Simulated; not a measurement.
# Smallest direct gap on the k points sampled of fluorite HfO₂ (high-temperature phase) at several levels of theory

No measured value is used here.

| level (code) | value (eV) | cell (Å³/atom) |
|---|---|---|
| LDA+SOC | 3.56 | 10.92 |
| BLYP | 3.75 | 11.33 |
| RPBE | 3.81 | 11.27 |
| PBEsol-D3(BJ) | 3.72 | 10.55 |
| rVV10 | 3.64 | 11.18 |
| r²SCAN-D4 | 4.32 | 10.73 |
| B3LYP (VWN-RPA form) | 5.69 | 11.04 |
| HSE06+SOC | 5.38 | 10.92 |
| HSE06-D3(BJ) | 5.47 | 10.58 |
| PBE0+SOC | 6.13 | 10.92 |
| r²SCANh | 5.19 | 10.73 |
| Hartree–Fock | 13.91 | 11.00 |

Computed values are for a static lattice. Spin–orbit coupling is included only where a level's name says +SOC; with heavier elements it mostly lowers gaps and can invert bands.  LDA+SOC, BLYP, RPBE, PBEsol-D3(BJ), rVV10, r²SCAN-D4, B3LYP (VWN-RPA form), HSE06+SOC, HSE06-D3(BJ), PBE0+SOC, r²SCANh, Hartree–Fock: symmetry holds this phase in the static calculation, where it need not be a minimum. Values are at the level's own equilibrium cell; LDA+SOC at a fixed cell, not relaxed at this level and not confirmed as the measured one; HSE06+SOC at a fixed cell, not relaxed at this level and not confirmed as the measured one; PBE0+SOC at a fixed cell, not relaxed at this level and not confirmed as the measured one. Cutoffs and k meshes differ between the levels. The program's density-functional and Hartree–Fock values are scalar-relativistic unless marked +SOC, with PAW data made under PBE.

The program is a code for electronic structure.
